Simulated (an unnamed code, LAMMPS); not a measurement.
**Amorphous Si, 1000 atoms, melt quenched at 30 K/ps, density 0.99 of the crystal's**

Cell 27.44 × 27.44 × 27.44 Å, Si1000, 1000 atoms. Prepared with Stillinger-Weber potential (Si.sw) run with LAMMPS: melt at 3000 K, cooled from 1800 to 500 K at 30 K/ps at fixed volume, minimised. 

That structure was relaxed on with PBE, support functions at accuracy medium on the grid of 420 eV (unnamed code). Basis: localised support functions (accuracy medium) on a full density matrix. k-points: zone centre alone; occupations: Fermi-Dirac, 0.030 eV; spin polarisation not allowed. No spin-orbit coupling.

Geometry partly relaxed: the largest remaining force component is 0.470 eV/Å.

**Question.** What does DFT change in the classical structure?

**Answer.** The energy falls by 58.2 meV an atom over 18 steps; atoms move by 0.387 Å root mean square, 1.52 Å at most.
```json
[
 {"quantity": "2-fold atoms (%)", "classical minimum": "0.0", "after DFT steps": "0.1"},
 {"quantity": "3-fold atoms (%)", "classical minimum": "0.2", "after DFT steps": "2.5"},
 {"quantity": "4-fold atoms (%)", "classical minimum": "67.9", "after DFT steps": "84.0"},
 {"quantity": "5-fold atoms (%)", "classical minimum": "30.6", "after DFT steps": "13.1"},
 {"quantity": "6-fold atoms (%)", "classical minimum": "1.3", "after DFT steps": "0.3"},
 {"quantity": "spread of bond angles (°)", "classical minimum": "18.2", "after DFT steps": "15.8"},
 {"quantity": "energy over the crystal(s), each by its own level (eV/atom)", "classical minimum": "0.241", "after DFT steps": "0.271"}
]
```
